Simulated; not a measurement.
The parent structure is BP in the zinc blende structure (space group F-43m, No. 216).

```
BP
1.0
    0.00000     2.26010     2.26010
    2.26010     0.00000     2.26010
    2.26010     2.26010     0.00000
B P
1 1
Direct
  0.00000   0.00000   0.00000
  0.25000   0.25000   0.25000
```

Cartesian axes are those of the cell as printed.

All numbers come from PBEsol, PAW, 420 eV (no spin-orbit coupling).

Before the change:

The band gap is 1.11 eV and the smallest direct gap comes out as 3.38 eV. The valence-band top at Γ is 0.00, 0.00, 0.00 eV.

One thing is altered: the cell is compressed by 1.00 % along z with no lateral relaxation, atoms relaxed at fixed cell.

Q: What does the calculation give for the band gap after the change?

A: The band gap drops by 0.165 eV (1.11 eV → 0.95 eV).

Q: What happens to the smallest direct gap?

A: The smallest direct gap drops by 0.09 eV, from 3.38 eV to 3.29 eV.

Q: What does the calculation give for the valence-band top at Γ after the change?

A: The valence-band top at Γ (three highest levels, from the VBM) goes from 0.00, 0.00, 0.00 eV to 0.00, -0.10, -0.10 eV.

Q: What does the calculation give for the stress after the change?

A: The stress (xx, yy, zz, yz, xz, xy; compression positive) is (0.84, 0.84, 3.50, 0.00, 0.00, 0.00) GPa.

The cells carry an imposed strain or load. No phonon test of stability was made.
